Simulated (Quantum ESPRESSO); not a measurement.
Output of a Quantum ESPRESSO run (abridged):

```
     file Ta.pz-spn-kjpaw_psl.1.0.0.UPF: wavefunction(s)  5P 5D renormalized
     file Ni.pz-n-kjpaw_psl.1.0.0.UPF: wavefunction(s)  4S 3D renormalized
     Message from routine setup:
     using ibrav=0 with symmetry is DISCOURAGED, use correct ibrav instead
     G-vector sticks info
     --------------------
     sticks:   dense  smooth     PW     G-vecs:    dense   smooth      PW
     Sum        1987    1323    385               100699    54805    8497

     bravais-lattice index     =            0
     lattice parameter (alat)  =      11.8874  a.u.
     unit-cell volume          =    1147.6837 (a.u.)^3
     number of atoms/cell      =           12
     number of atomic types    =            3
     number of electrons       =       112.00
     number of Kohn-Sham states=           67
     kinetic-energy cutoff     =      50.0000  Ry
     charge density cutoff     =     300.0000  Ry
     scf convergence threshold =      1.0E-09
     mixing beta               =       0.7000
     number of iterations used =            8  plain     mixing
     Exchange-correlation= SLA  PZ   NOGX NOGC
                           (   1   1   0   0   0   0   0)

     crystal axes: (cart. coord. in units of alat)
               a(1) = (   1.000000   0.000000   0.000000 )
               a(2) = (   0.000000   0.588612   0.000000 )
               a(3) = (   0.000000   0.000000   1.160740 )

     reciprocal axes: (cart. coord. in units 2 pi/alat)
               b(1) = (  1.000000  0.000000  0.000000 )
               b(2) = (  0.000000  1.698913  0.000000 )
               b(3) = (  0.000000  0.000000  0.861519 )

     ./Ta.pz-spn-kjpaw_psl.1.0.0.UPF
     Pseudo is Projector augmented-wave + core cor, Zval = 13.0
     Shape of augmentation charge: PSQ
     Using radial grid of 1273 points,  6 beta functions with:
     Q(r) pseudized with 0 coefficients

     ./Ni.pz-n-kjpaw_psl.1.0.0.UPF
   [... lines left out ...]
         5        Ni     tau(   5) = (   0.1573100   0.1471529   0.0840840  )
         6        Ni     tau(   6) = (   0.8426900   0.4414588   1.0766560  )
         7        Ni     tau(   7) = (   0.3426900   0.4414588   0.6644540  )
         8        Ni     tau(   8) = (   0.6573100   0.1471529   0.4962860  )
         9        As     tau(   9) = (   0.2861100   0.1471529   0.4366588  )
        10        As     tau(  10) = (   0.7138900   0.4414588   0.7240812  )
        11        As     tau(  11) = (   0.2138900   0.4414588   1.0170288  )
        12        As     tau(  12) = (   0.7861100   0.1471529   0.1437112  )

     number of k points=    36  Marzari-Vanderbilt smearing, width (Ry)=  0.0147
                       cart. coord. in units 2pi/alat
        k(    1) = (   0.0000000   0.0000000   0.0000000), wk =   0.0178571
        k(    2) = (   0.0000000   0.0000000   0.2153798), wk =   0.0357143
        k(    3) = (   0.0000000   0.0000000  -0.4307597), wk =   0.0178571
   [... 33 lines left out ...]

     Dense  grid:   100699 G-vectors     FFT dimensions: (  72,  40,  80)

     Smooth grid:    54805 G-vectors     FFT dimensions: (  54,  32,  64)

     Initial potential from superposition of free atoms

     starting charge     111.9957, renormalised to     112.0000
     Self-consistent Calculation

     iteration #  1     ecut=    50.00 Ry     beta= 0.70
     Davidson diagonalization with overlap
     ethr =  1.00E-02,  avg # of iterations =  2.0

     total energy              =   -4235.59920206 Ry
     estimated scf accuracy    <       3.18395606 Ry

     iteration #  2     ecut=    50.00 Ry     beta= 0.70
     Davidson diagonalization with overlap
     ethr =  2.84E-03,  avg # of iterations =  8.7

     total energy              =   -4225.31652297 Ry
     estimated scf accuracy    <     209.98715792 Ry

     iteration #  3     ecut=    50.00 Ry     beta= 0.70
     Davidson diagonalization with overlap
     ethr =  2.84E-03,  avg # of iterations =  7.0

     total energy              =   -4238.00991397 Ry
     estimated scf accuracy    <       0.55096176 Ry

   [... 9 blocks of this kind left out ...]

     iteration # 13     ecut=    50.00 Ry     beta= 0.70
     Davidson diagonalization with overlap
     ethr =  9.02E-12,  avg # of iterations =  3.0

     total energy              =   -4238.00091138 Ry
     estimated scf accuracy    <          1.2E-09 Ry

     iteration # 14     ecut=    50.00 Ry     beta= 0.70
     Davidson diagonalization with overlap
     ethr =  1.04E-12,  avg # of iterations =  5.7
     End of self-consistent calculation

          k = 0.0000 0.0000 0.0000 (  6839 PWs)   bands (ev):

   -52.2792 -52.2741 -52.2526 -52.2476 -18.8735 -18.8635 -18.8613 -18.8541
   -18.8426 -18.7699 -18.7138 -18.7047 -18.6865 -18.6471 -18.5702 -18.5582
     1.6980   3.2083   3.4588   3.7508   8.2766   8.7914   9.3973   9.6941
    10.4796  11.0943  11.2857  11.4776  11.5166  11.6868  11.9414  12.0260
    12.5963  12.7383  13.0201  13.0278  13.3047  13.4465  13.4717  13.5434
    13.7690  13.7787  13.9452  13.9966  14.0399  14.0429  14.2174  14.3694
    14.5958  14.8980  15.0714  15.1288  15.8520  15.9413  15.9866  16.2934
    16.5310  16.6358  16.6536  16.8669  17.1032  17.3217  17.8511  17.9175
    18.1500  18.2734  18.6340

          k = 0.0000 0.0000 0.2154 (  6867 PWs)   bands (ev):

   -52.2785 -52.2750 -52.2518 -52.2482 -18.8732 -18.8690 -18.8588 -18.8456
   -18.8407 -18.7876 -18.7017 -18.6970 -18.6890 -18.6536 -18.5689 -18.5605
     1.8474   2.8047   3.6575   3.7578   8.3534   9.2413   9.3761   9.5145
    10.2392  11.0759  11.1350  11.2201  11.6754  11.7034  11.8587  12.3213
    12.3904  12.8166  13.1183  13.1290  13.3847  13.4330  13.4848  13.5593
    13.6548  13.6712  13.8116  13.9444  14.0492  14.1471  14.2698  14.3058
    14.6019  14.8880  15.0979  15.1828  15.5445  15.6086  16.0269  16.3743
    16.5805  16.7983  16.8636  16.9093  17.1666  17.4547  17.6596  18.0342
    18.2097  18.5652  18.6242

   [... 34 blocks of this kind left out ...]

     the Fermi energy is    16.3831 ev

!    total energy              =   -4238.00091138 Ry
     estimated scf accuracy    <          5.1E-11 Ry
     smearing contrib. (-TS)   =       0.00074409 Ry
     internal energy E=F+TS    =   -4238.00165547 Ry

     The total energy is F=E-TS. E is the sum of the following terms:
     one-electron contribution =    -113.25722782 Ry
     hartree contribution      =     164.11717240 Ry
     xc contribution           =    -373.24034881 Ry
     ewald contribution        =    -706.06941278 Ry
     one-center paw contrib.   =   -3209.55183846 Ry

     convergence has been achieved in  14 iterations

     Forces acting on atoms (cartesian axes, Ry/au):

     atom    1 type  1   force =     0.00019425   -0.00000000   -0.00329799
     atom    2 type  1   force =    -0.00019425   -0.00000000    0.00329799
     atom    3 type  1   force =    -0.00019425    0.00000000   -0.00329799
     atom    4 type  1   force =     0.00019425    0.00000000    0.00329799
     atom    5 type  2   force =     0.00497443    0.00000000    0.00186166
     atom    6 type  2   force =    -0.00497443   -0.00000000   -0.00186166
     atom    7 type  2   force =    -0.00497443    0.00000000    0.00186166
     atom    8 type  2   force =     0.00497443    0.00000000   -0.00186166
     atom    9 type  3   force =     0.00376245    0.00000000    0.00333808
     atom   10 type  3   force =    -0.00376245    0.00000000   -0.00333808
     atom   11 type  3   force =    -0.00376245    0.00000000    0.00333808
     atom   12 type  3   force =     0.00376245   -0.00000000   -0.00333808

     Total force =     0.016053     Total SCF correction =     0.000006

          total   stress  (Ry/bohr**3)                   (kbar)     P=     -100.36
  -0.00067049   0.00000000   0.00000000          -98.63        0.00        0.00
   0.00000000  -0.00071726   0.00000000            0.00     -105.51        0.00
   0.00000000   0.00000000  -0.00065893            0.00        0.00      -96.93

   JOB DONE.
```

Problem. What input produced this log?

Solution. Other spellings and defaults could give the same log, and not every line can be read from it. The input that was run (DFT, LDA (PZ), plane waves, PSlibrary PAW (LDA) pseudopotentials):

```fortran
&control
 calculation = 'scf',
 prefix = 'TaNiAs',
 outdir = './tmp/',
 pseudo_dir = './',
 tprnfor = .true.,
 tstress = .true.,
/
&system
 ibrav = 0,
 celldm(1) = 11.8873788787,
 nat = 12,
 ntyp = 3,
 ecutwfc = 50,
 ecutrho = 300,
 occupations = 'smearing',
 smearing = 'cold',
 degauss = 0.0147,
/
&electrons
 conv_thr = 1.0d-9,
 mixing_beta = 0.7,
/
ATOMIC_SPECIES
Ta   180.9479  Ta.pz-spn-kjpaw_psl.1.0.0.UPF
Ni    58.6934  Ni.pz-n-kjpaw_psl.1.0.0.UPF
As    74.9216  As.pz-n-kjpaw_psl.1.0.0.UPF
ATOMIC_POSITIONS alat
Ta    0.0193500000    0.1471529426    0.7677831023
Ta    0.9806500000    0.4414588278    0.3929569308
Ta    0.4806500000    0.4414588278    0.1874130857
Ta    0.5193500000    0.1471529426    0.9733269473
Ni    0.1573100000    0.1471529426    0.0840840080
Ni    0.8426900000    0.4414588278    1.0766560250
Ni    0.3426900000    0.4414588278    0.6644540245
Ni    0.6573100000    0.1471529426    0.4962860085
As    0.2861100000    0.1471529426    0.4366587930
As    0.7138900000    0.4414588278    0.7240812400
As    0.2138900000    0.4414588278    1.0170288095
As    0.7861100000    0.1471529426    0.1437112235
K_POINTS automatic
4 7 4  0 0 0
CELL_PARAMETERS alat
   1.0000000000     0.0000000000     0.0000000000
   0.0000000000     0.5886117704     0.0000000000
   0.0000000000     0.0000000000     1.1607400330
```

The starting cell comes from a database of computed structures (which also holds hypothetical and non-ambient phases and stackings), without a prior relaxation at this level. Spin polarisation is off, so a magnetic state, if there is one, cannot be reached. With a pressure of about -10 GPa the cell is away from its equilibrium volume at this level.
